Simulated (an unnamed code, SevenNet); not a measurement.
For TaSi₂ (P6₄22, No. 181), the machine-learned potential SevenNet-0 (trained on PBE and PBE+U data) gives:

- equilibrium lattice constant a = 4.809 Å
- c axis length = 6.598 Å

Q: What does r²SCAN (unnamed code, plane waves, PAW) give for the same quantities?

A: 
- lattice constant a: 4.779 Å (drops by 0.6 %)
- lattice parameter c: 6.556 Å (drops by 0.6 %)

Changes are worked out from the printed values.

Unless a cell is named, each level is at its own relaxed cell (SevenNet-0 14.68, r²SCAN 14.41 Å³/atom).

Levels without +SOC leave out spin–orbit coupling, which shifts energies and cells of such heavy elements.

The unnamed code's density-functional and Hartree–Fock values are scalar-relativistic unless marked +SOC, with PAW data made under PBE.
